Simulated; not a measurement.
The parent structure is MoS$_{2}$ in the 3R-MoS2 type structure (space group R3m, No. 160; layered, stacked along the Cartesian z axis).

MoS2 is modelled in the trigonal space group R3m, hexagonal axes (No. 160), Pearson symbol hR3. Conventional cell: a = 3.1754 Å, b = 3.1754 Å, c = 18.5860 Å, α = 90.00°, β = 90.00°, γ = 120.00°. Mo on 3a sees 6 S at 2.403 Å (trigonal prismatic). S1 on 3a has 3 Mo at 2.403 Å (trigonal pyramidal). S2 on 3a sees 3 Mo at 2.404 Å (trigonal pyramidal). (Neighbours: up to the widest gap in distance over summed covalent radii, below 1.35, at either atom; cation-cation and far metal-metal contacts left out.)
(The calculation used a cell of 3 atoms; values per cell refer to that cell.)

Level of theory: DFT with r2SCAN+rVV10, PAW potentials and a 500 eV plane-wave cutoff, no spin-orbit coupling, earlier PAW set.

One change was made to it. Results:

| quantity | base | after |
|---|---|---|
| band gap | 1.02 eV | 0.80 eV |
| lattice parameter a | 3.175 Å | 3.154 Å |

Problem. What was done to the base?
(A) pressure 75 GPa
(B) pressure 7 GPa
(C) pressure 3 GPa
(D) pressure 50 GPa

Solution. C, pressure 3 GPa. For comparison, the band gap in the other runs: pressure 75 GPa gives zero; pressure 50 GPa gives zero; pressure 7 GPa gives 0.61 eV.

The mesh was chosen for an insulator and is coarse for the gapless case. Load acts through the strain it causes; cell and atoms are relaxed under it. Stability against distortions was not tested. Competing high-pressure phases were not computed. The final runs are not spin-polarised. A zero or small gap of MoS2 under pressure 50 GPa can be the functional's error rather than a property of the material.
